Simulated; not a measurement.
Lattice thermal conductivity (direction average) of BaO (rock salt, Fm-3m) from the linearised phonon Boltzmann equation (three-phonon plus isotope scattering), DFT at the PBEsol level; third-order constants from a 54-atom supercell out to 5.8 Å, harmonic mesh 6×6×6, k mesh 6×6×6, scattering mesh 15×15×15. Unless called populations, κ holds the coherence term between modes besides the Boltzmann populations.

```tsv
T (K)	κ (W/m/K)
200	3.60
250	2.98
300	2.57
400	2.03
500	1.71
600	1.50
800	1.23
1000	?
```

Task: Fit a power law y = A x^b to κ (y) against T (x) over the rows shown, predict the withheld row, and say how far to trust it.

Result: With u = ln x and v = ln y, the means are 5.973 and 0.7391, Σ(u−ū)(v−v̄) = -1.150 and Σ(u−ū)² = 1.476, so the slope is -0.779 and the intercept 5.390. The largest residual of the fit is 0.059. At x = 1000 it predicts 1.01; the computed value is 1.08, so the extrapolation misses by -0.07 (-6.4 %). The form of the fit is imposed, not derived, and one withheld row is a single test of it.

Computed at 300 K against measurement: lattice thermal conductivity 2.57 computed, 2.30 measured W/(m K) (+12 %; Cormac Toher, Corey Oses, Jose J. Plata et al., Physical Review Materials (2017), arXiv:1611.05714).  

Four-phonon, boundary and defect scattering are left out; adding them would lower the computed value.

Whether this phase is the stable one at each condition was not tested.

The PAW data sets were generated under PBE and serve the other functionals too.
